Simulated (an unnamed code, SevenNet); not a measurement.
For rutile RuO₂, the machine-learned potential SevenNet-l3i5 (trained on PBE and PBE+U data) gives:

- equilibrium lattice constant a: 4.544 Å
- lattice parameter c: 3.139 Å
- bulk modulus: 242 GPa

**Question.** What does r²SCAN (unnamed code, PAW) give for the same quantities?

**Answer.** 
- lattice constant a: 4.480 Å (shrinks by 1.4 %)
- lattice parameter c: 3.107 Å (falls by 1.0 %)
- bulk modulus: 280 GPa (goes up by 16 %)

For comparison: lattice constant a 4.497 Å (measured, room temperature, not corrected to a static lattice; as tabulated in Hiroi (2015), arXiv:1503.02262); lattice parameter c 3.105 Å (measured, room temperature, not corrected to a static lattice; as tabulated in Hiroi (2015), arXiv:1503.02262); bulk modulus 270 GPa (measured, room temperature, not corrected to a static lattice; as tabulated in LI and ZENG (2008), arXiv:0807.3251).

Changes are worked out from the printed values.

Unless a cell is named, each level is at its own relaxed cell (SevenNet-l3i5 10.80, r²SCAN 10.39 Å³/atom).

The crystal itself was run without spin with r²SCAN; a magnetic state was not tried in these runs.

The unnamed code's density-functional and Hartree–Fock values are scalar-relativistic unless marked +SOC, with PAW data made under PBE.
